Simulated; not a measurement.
# Defect calculation: I on the Br site in orthorhombic CsPbBr3

Level of theory: PBE, PAW (plane waves to 420 eV). A supercell of 80 sites (2×1×2 repeats of a cell of 20 atoms) was used; the energies come from a 1×2×1 shifted sampling of its zone. Site at the start: the Br(2) site. Charged cells carry a point-charge image correction with potential alignment at far atoms. Dielectric constants: PBE linear response of the host. Host gap at this level: 2.13 eV. Finite-size and sampling errors can reach tenths of an eV here.  Spin–orbit coupling is left out, which matters for these heavy elements. Each state is the lowest found from its start.

Charges with a result: +1, 0, −1. Others weren't obtained, and one of them could lie lower, also by skipping a charge.

```tsv
charge	moment (μB)	point group	largest move off a lattice site (Å)	image correction with alignment (eV)
+1*	quenched	–	0.19	–
0	not spin-polarised	C1	0.18	0.00
−1*	1.0	C1	0.19	–
```

* At this level the carrier isn't localised at the defect: at charge +1 holes occupy the valence band; at charge −1 electrons occupy the conduction band. Such a state is shallow or no state of the defect, and this cell gives it no level.

Point groups are those of the whole cell at tolerances of 0.03 and 0.1 Å ("near" where only the looser one holds); none is given for unsettled states.

Starting moments that weren't kept: charge +1 began with 1 μB and ended with 0.0.

Flagged in the runs: a host whose relaxation on this sampling wasn't shown to rest, a strain field that reaches the edge of the cell.

All states together cost around 90 core-minutes (rough).
